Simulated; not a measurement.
```yaml
crystal:
  lattice:
    - [4.94730, 4.94730, 0.00000]
    - [-4.96316, 4.96316, 0.00000]
    - [0.00000, 0.00000, 6.69261]
  atoms:
    - { symbol: Ti, position: [0.00000, 0.00000, 0.02035] }
    - { symbol: Pb, position: [0.00000, 0.00000, 0.50208] }
    - { symbol: Pb, position: [0.50000, 0.50000, 0.00282] }
    - { symbol: Pb, position: [0.50000, 0.50000, 0.49573] }
    - { symbol: Pb, position: [0.50000, 0.00000, 0.24432] }
    - { symbol: Pb, position: [0.50000, 0.00000, 0.75667] }
    - { symbol: Ti, position: [0.00000, 0.50000, 0.23968] }
    - { symbol: Pb, position: [0.00000, 0.50000, 0.74945] }
    - { symbol: O, position: [0.29019, 0.00000, 0.00069] }
    - { symbol: O, position: [0.30587, 0.00000, 0.50026] }
    - { symbol: O, position: [0.81500, 0.50000, 0.02623] }
    - { symbol: O, position: [0.81835, 0.50000, 0.47262] }
    - { symbol: O, position: [0.50000, 0.30356, 0.24870] }
    - { symbol: O, position: [0.50000, 0.30829, 0.75023] }
    - { symbol: O, position: [0.00000, 0.80527, 0.22373] }
    - { symbol: O, position: [0.00000, 0.81312, 0.77197] }
    - { symbol: O, position: [0.50000, 0.69644, 0.24870] }
    - { symbol: O, position: [0.50000, 0.69171, 0.75023] }
    - { symbol: O, position: [0.00000, 0.19473, 0.22373] }
    - { symbol: O, position: [0.00000, 0.18688, 0.77197] }
    - { symbol: O, position: [0.70981, 0.00000, 0.00069] }
    - { symbol: O, position: [0.69413, 0.00000, 0.50026] }
    - { symbol: O, position: [0.18500, 0.50000, 0.02623] }
    - { symbol: O, position: [0.18165, 0.50000, 0.47262] }
```

Calculation: PBE (plane waves to 420 eV, PAW). Spin–orbit coupling is left out; the runs are not spin-polarised; with elements this heavy it can move edges by tenths of an eV. Its k-point mesh 4×4×4, Fermi–Dirac width 0.01 eV.

Task: Give the composition and order of this alloy cell, and its volume, bond lengths and gap.

Result: A 24-atom cell of (Ti,Pb)O2 started in the rutile structure, site fractions Ti 0.250, Pb 0.750, short-range order -0.33 among the nearest mixed sites of the first mixed sublattice (0 is random, a negative value favours unlike neighbours), space group Pmm2 at the end, an ordered arrangement that its symmetry holds.
| Item | Result |
|---|---|
| volume per atom | 13.69 Å³ |
| O–Pb bonds (within 1.22 times the sum of covalent radii) | 2.196 Å on average, from 2.131 to 2.311 (36) |
| O–Ti bonds (within 1.22 times the sum of covalent radii) | 2.028 Å on average, from 1.928 to 2.145 (12) |
| PBE gap over the mesh and listed points off it | 0.07 eV |
